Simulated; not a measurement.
SrTiO3: tensor shear ε_xy = +1.00 %

Take SrTiO₃ in the cubic perovskite structure (space group Pm-3m, No. 221; a = 3.936 Å) as the base. Axes: x, y, z lie along the cube axes.

Modification: a pure shear with ε_xy = ε_yx = 0.0100; the atoms relax in the strained cell.

The values are results of PBE/PAW, scalar-relativistic without spin-orbit coupling, not measurements. Γ-centred 8×8×8 mesh, Fermi–Dirac width 0.05 eV.

- Energy relative to the base (free energy F) = +1.7 meV/atom
- Pressure (mean of the normal stresses, compression positive) = 0.4 kbar (base 0.1 kbar)
- Band gap = 1.79 eV (base 1.84 eV)
- Gap character = indirect, T → Γ
- Smallest direct gap = 2.11 eV (base 2.20 eV)
- Stress (xx, yy, zz, yz, xz, xy; compression positive) = (0.04, 0.04, 0.03, 0.00, 0.00, -2.20) GPa

Stability against distortions was not tested. All final runs are without spin polarisation. Many cubic perovskites are stable only at high temperature; tilts and polar distortions were not tested. Labels are those of the standard path for the cell's own space group.
